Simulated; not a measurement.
A structure of (Ge)7/(HgS)7 zinc blende (110) superlattice on HgS (HgS held in this type, which need not be the stable form) off equilibrium:

```
CELL_PARAMETERS angstrom
      4.23747     0.00000     0.00000
      0.00000     5.98996     0.00000
      0.00000     0.00000    28.61351
ATOMIC_POSITIONS crystal
  Ge 0.00000 0.00000 0.00000
  Ge 0.50000 0.25000 0.00000
  Ge 0.50000 0.50000 0.06881
  Ge 0.00000 0.75000 0.06881
  Ge 0.00000 0.00000 0.13762
  Ge 0.50000 0.25000 0.13762
  Ge 0.50000 0.50000 0.20643
  Ge 0.00000 0.75000 0.20643
  Ge 0.00000 0.00000 0.27524
  Ge 0.50000 0.25000 0.27524
  Ge 0.50000 0.50000 0.34405
  Ge 0.00000 0.75000 0.34405
  Ge 0.00000 0.00000 0.41286
  Ge 0.50000 0.25000 0.41286
  Hg 0.50000 0.50000 0.48429
  S  0.00000 0.75000 0.48429
  Hg 0.00000 0.00000 0.55834
  S  0.50000 0.25000 0.55834
  Hg 0.50000 0.50000 0.63238
  S  0.00000 0.75000 0.63238
  Hg 0.00000 0.00000 0.70643
  S  0.50000 0.25000 0.70643
  Hg 0.50000 0.50000 0.78048
  S  0.00000 0.75000 0.78048
  Hg 0.00000 0.00000 0.85452
  S  0.50000 0.25000 0.85452
  Hg 0.50000 0.50000 0.92857
  S  0.00000 0.75000 0.92857
```

Calculation: PBE (plane waves to 420 eV, PAW). Scalar-relativistic, without spin–orbit coupling. Its k-point mesh 7×5×1, Fermi–Dirac width 0.01 eV.

Q: What forces act on the atoms (eV/Å, in the order given), and what is the pressure?

A: 
| atom | Fx | Fy | Fz |
|---|---|---|---|
| Ge1 | 0.000 | 0.100 | -0.515 |
| Ge2 | 0.000 | -0.714 | -0.233 |
| Ge3 | 0.000 | 0.235 | 0.125 |
| Ge4 | 0.000 | -0.746 | -0.211 |
| Ge5 | 0.000 | 0.590 | -0.014 |
| Ge6 | 0.000 | -0.326 | -0.025 |
| Ge7 | 0.000 | 0.334 | 0.000 |
| Ge8 | 0.000 | -0.555 | 0.000 |
| Ge9 | 0.000 | 0.590 | 0.014 |
| Ge10 | 0.000 | -0.326 | 0.025 |
| Ge11 | 0.000 | 0.235 | -0.125 |
| Ge12 | 0.000 | -0.746 | 0.211 |
| Ge13 | 0.000 | 0.100 | 0.515 |
| Ge14 | 0.000 | -0.714 | 0.233 |
| Hg15 | 0.000 | -0.317 | -0.062 |
| S16 | 0.000 | 1.118 | -0.640 |
| Hg17 | 0.000 | 0.125 | 0.155 |
| S18 | 0.000 | 0.074 | 0.265 |
| Hg19 | 0.000 | -0.061 | 0.004 |
| S20 | 0.000 | 0.011 | -0.067 |
| Hg21 | 0.000 | 0.056 | 0.000 |
| S22 | 0.000 | -0.012 | 0.000 |
| Hg23 | 0.000 | -0.061 | -0.004 |
| S24 | 0.000 | 0.011 | 0.067 |
| Hg25 | 0.000 | 0.125 | -0.155 |
| S26 | 0.000 | 0.074 | -0.265 |
| Hg27 | 0.000 | -0.317 | 0.062 |
| S28 | 0.000 | 1.118 | 0.640 |

Pressure: -0.68 GPa.
